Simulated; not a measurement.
**Pulling apart germanium on a (110) plane**

A periodic column of 12 atoms of germanium on a (110) plane, 12.2 Å high with a cross-section of 23.46 Å², is opened rigidly by δ between two planes (Ge and Ge) that lie 2.04 Å apart in the crystal; no atom relaxes. E is the energy per area over the closed crystal. It reaches 2.44 J/m² at δ = 3.5 Å and 2.460 J/m² at 7 Å, which is taken as W, the work of separation into unrelaxed faces. Rose's binding relation, made for metals, has E = W·[1 - (1 + t)·exp(-t)] with t = δ/λ, so each row gives a t, and t should be a line through zero in δ. At large t a small error in W moves t much: 1 % in W is about 0.05 at t = 3. The numbers are results of PBE (plane waves to 420 eV, PAW), not measurements. All rows share a 7×5×3 k mesh and Fermi-Dirac smearing of 0.05 eV (energies taken to zero smearing), without spin polarisation or spin-orbit coupling.

| δ (Å) | t | E (J/m²) |
|---|---|---|
| 0.30 | 0.48 | 0.207 |
| 0.45 | 0.73 | 0.408 |
| 0.60 | 0.98 | 0.635 |
| 0.80 | 1.34 | 0.949 |
| 1.00 | 1.71 | 1.253 |
| 1.70 | ? | ? |

Task: Using a straight line, estimate the missing t at δ = 1.70 from the other rows, showing the fit.

Result: With u = δ - 0.63, the rows have u = -0.33000, -0.18000, -0.03000, 0.17000, 0.37000. Means: u 0, t 1.048. About the means, the sum of products is 0.54130 and the sum of squares of u is 0.30800; the slope is their ratio. Least squares gives t = 1.048 + 1.757·u. Residuals (row less fit): 0.012, -0.002, -0.015, -0.007, 0.012; standard error 0.014 (degrees of freedom: 3). The slope gives λ = 0.57 Å, and the line's value at δ = 0 is -0.06, where the relation has zero. The relation's largest opening stress is W/(e·λ) = 2.460/(2.718 × 0.57) × 10 = 16 GPa; the steepest step between computed openings has 16 GPa. At the withheld row, u = 1.07000, so t = 1.048 + 1.757 × 1.07000 = 2.928. The calculation gives 3.12, 0.192 above the prediction (7.3 % of the range of t in the table). The row lies outside the fitted rows, so this is an extrapolation.

At this level the closed crystal has almost no gap. Openings of 0.15, 1.3, 2.2 and 2.8 Å were run too and aren't shown. Only series are tabulated where E rises all the way to W of 0.6 J/m² or more and the shown t lie near a line through zero, so the table doesn't show how often the relation holds.

In energy, the predicted t means E = 2.460 × [1 - (1 + 2.93)·exp(-2.93)] = 1.94 J/m², against 2.01 J/m² from the run.

Each row is one calculation, so residuals can be the form's limits or numerical noise.
